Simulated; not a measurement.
Functionals compared on Cl on the 1x1 (10-10) surface of wurtzite ZnO (cut with top plane O + Zn), one in a 2x1 cell, started at the site 'bridge Zn-Zn (span 3.3 Å)', in the program (plane waves, PAW). The structure was relaxed with PBE; the other rows are single points on it, each with its references at the same level. Cutoff 420 eV (500 eV for r2SCAN). The points keep PBE's geometry, so the relaxation of a polaron and the settling of charge on one site are left out.

Host crystal: wurtzite ZnO, with a band gap (PBE, scalar-relativistic without spin-orbit coupling).

Set-up: 33 atoms, 9.4 Å thick at the start under the adsorbate (thin: gaps and levels are the slab's own); mesh 3x4x1; 0.01 eV smearing; dipole correction on; 16 atoms held, the rest relaxed; start symmetry kept, larger cells not searched; spin-polarised, ending with about 0.7 μB a cell, a value that depends on the mesh; orders that need a larger cell were not tried, no spin-orbit, no U, no dispersion correction. The slab shows no gap over 0.04 eV on its mesh. At the end it is bonded to 2 Zn. In PBE it is, or lies within 0.03 eV of, the lowest of the starts that converged. These notes are the PBE run's. r2SCAN: The program's check for a lower electronic state was not made. Adsorption energies are against ½ Cl2(g). A negative adsorption energy means that the adsorbate is more stable on the surface than in its reference.

```tsv
functional	adsorption energy (eV)	work function of the top face (eV)	rough cost of the single point
PBE	-0.35	7.12	–
RPBE	-0.27	7.01	around 9 core-minutes (rough)
r2SCAN	…	…	roughly 25 core-minutes
```

Fill in the missing entries.


- r2SCAN, adsorption energy (eV): -0.48
- r2SCAN, work function of the top face (eV): 7.39

The program is an electronic-structure code.
